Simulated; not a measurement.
**By hand: formation energy of TaNO (P2₁/c) from the elements**

Subject: the formation energy of TaNO (P2₁/c) from the elements. Reaction: Ta (bcc) + 1/2 O2 (gas) + 1/2 N2 (gas) → TaNO (P2₁/c). The sign is products less reactants. The value is per atom of the solid.

TaNO (P2₁/c), 12 atoms in the cell. Conventional cell: a = 5.004 Å, b = 5.062 Å, c = 5.222 Å, α = γ = 90.00°, β = 99.72°.

Method: PAW, neutral cells at 0 K with nuclei at rest, on structures from PBE. The program runs with its default PAW set. Other levels take these structures. The lattices are those relaxed with PBE, so at other levels the solids can be strained. A dispersion term (D3(BJ), or D4 for r2SCAN) was computed beside these levels and is taken off wherever the name lacks it. Spin-orbit coupling is left out.

Total energies of the cells in eV, at zero smearing width. They compare only within one column; the weights balance every element.

```json
[
 {"cell": "TaNO (P2₁/c)", "atoms": "12", "weight": "+1", "r2SCAN": "-43606.56392"},
 {"cell": "Ta (bcc)", "atoms": "1", "weight": "−4", "r2SCAN": "-9944.31688"},
 {"cell": "O2 (gas)", "atoms": "2", "weight": "−2", "r2SCAN": "-1131.96020"},
 {"cell": "N2 (gas)", "atoms": "2", "weight": "−2", "r2SCAN": "-769.61785"}
]
```

r2SCAN: (-43606.56392) − 4 × (-9944.31688) − 2 × (-1131.96020) − 2 × (-769.61785) = -26.140 eV; dividing by 12 atoms gives -2.18 eV/atom.

What follows from the r2SCAN value: A formula unit of TaNO has 3 atoms, so it forms with -2.1784 × 3 = -6.535 eV, or -630.5 kJ/mol at 96.485 kJ/mol per eV.
